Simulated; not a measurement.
Cell of (InAs)7/(AgI)7 zinc blende (110) superlattice on InAs (AgI held in this type, which need not be the stable form) (the substrate's cell is 0.2 % off cubic on its mesh, so the two in-plane strains differ), relaxed at this level with a, b, angles of the cell held:

```
CELL_PARAMETERS angstrom
      4.37775     0.00000     0.00000
      0.00000     6.17891     0.00000
      0.00000     0.00000    33.05698
ATOMIC_POSITIONS crystal
  In 0.00000 0.00974 0.01008
  As 0.50000 0.24302 0.00033
  In 0.50000 0.47409 0.06824
  As 0.00000 0.72371 0.07001
  In 0.00000 0.97824 0.13594
  As 0.50000 0.22850 0.13537
  In 0.50000 0.47666 0.20181
  As 0.00000 0.72658 0.20181
  In 0.00000 0.97824 0.26769
  As 0.50000 0.22850 0.26826
  In 0.50000 0.47409 0.33539
  As 0.00000 0.72371 0.33362
  In 0.00000 0.00974 0.39355
  As 0.50000 0.24302 0.40330
  Ag 0.50000 0.47039 0.46700
  I  0.00000 0.77625 0.47442
  Ag 0.00000 0.00693 0.54931
  I  0.50000 0.29805 0.54852
  Ag 0.50000 0.49968 0.62543
  I  0.00000 0.79353 0.62531
  Ag 0.00000 0.99952 0.70181
  I  0.50000 0.29298 0.70181
  Ag 0.50000 0.49968 0.77820
  I  0.00000 0.79353 0.77832
  Ag 0.00000 0.00693 0.85432
  I  0.50000 0.29805 0.85511
  Ag 0.50000 0.47039 0.93663
  I  0.00000 0.77625 0.92921
```

Computed with PBE (plane waves to 420 eV, PAW). Scalar-relativistic, without spin–orbit coupling. Its k-point mesh 7×5×1, Fermi–Dirac width 0.01 eV.

### Question
Give the plane-averaged electrostatic potential energy of an electron along the normal (the smooth PAW potential), about its mean over the cell.

### Answer
(z (Å), V (eV)): (0.000, -1.68); (0.294, -2.53); (0.588, -2.33); (0.882, -0.43); (1.175, 1.24); (1.322, 1.22); (1.616, -0.72); (1.910, -2.28); (2.204, -2.50); (2.498, -2.23); (2.791, -1.29); (3.085, 0.81); (3.379, 2.18); (3.526, 1.86); (3.820, -0.29); (4.114, -1.91); (4.408, -2.33); (4.701, -2.30); (4.995, -1.43); (5.289, 0.77); (5.583, 2.10); (5.877, 0.70); (6.024, -0.49); (6.318, -2.04); (6.611, -2.37); (6.905, -2.26); (7.199, -1.31); (7.493, 0.91); (7.787, 2.09); (8.081, 0.55); (8.228, -0.64); (8.521, -2.11); (8.815, -2.36); (9.109, -2.18); (9.403, -1.13); (9.697, 1.11); (9.991, 2.16); (10.284, 0.60); (10.578, -1.43); (10.725, -1.98); (11.019, -2.42); (11.313, -2.48); (11.607, -1.54); (11.901, 0.61); (12.194, 1.16); (12.488, -0.64); (12.782, -2.42); (12.929, -2.64); (13.223, -2.09); (13.517, -0.99); (13.810, 0.51); (14.104, 2.26); (14.398, 3.16); (14.692, 1.81); (14.986, -0.68); (15.280, -2.00); (15.427, -2.03); (15.720, -1.43); (16.014, -0.50); (16.308, 1.09); (16.602, 2.95); (16.896, 3.76); (17.190, 2.68); (17.483, 0.28); (17.630, -0.69); (17.924, -1.66); (18.218, -1.82); (18.512, -1.43); (18.806, 0.25); (19.100, 2.75); (19.393, 3.83); (19.687, 2.95); (19.981, 0.54); (20.128, -0.52); (20.422, -1.62); (20.716, -1.79); (21.010, -1.46); (21.303, 0.05); (21.597, 2.51); (21.891, 3.80); (22.185, 3.13); (22.332, 2.05); (22.626, -0.35); (22.920, -1.58); (23.213, -1.80); (23.507, -1.52); (23.801, -0.16); (24.095, 2.27); (24.389, 3.76); (24.683, 3.29); (24.829, 2.30); (25.123, -0.15); (25.417, -1.52); (25.711, -1.79); (26.005, -1.57); (26.299, -0.35); (26.593, 2.03); (26.886, 3.71); (27.033, 3.81); (27.327, 2.54); (27.621, 0.03); (27.915, -1.51); (28.209, -1.82); (28.502, -1.62); (28.796, -0.54); (29.090, 1.73); (29.384, 3.57); (29.531, 3.76); (29.825, 2.81); (30.119, 0.91); (30.412, -0.60); (30.706, -1.50); (31.000, -2.05); (31.294, -1.44); (31.588, 0.78); (31.735, 2.02); (32.029, 3.16); (32.322, 2.11); (32.616, 0.35); (32.910, -1.10)
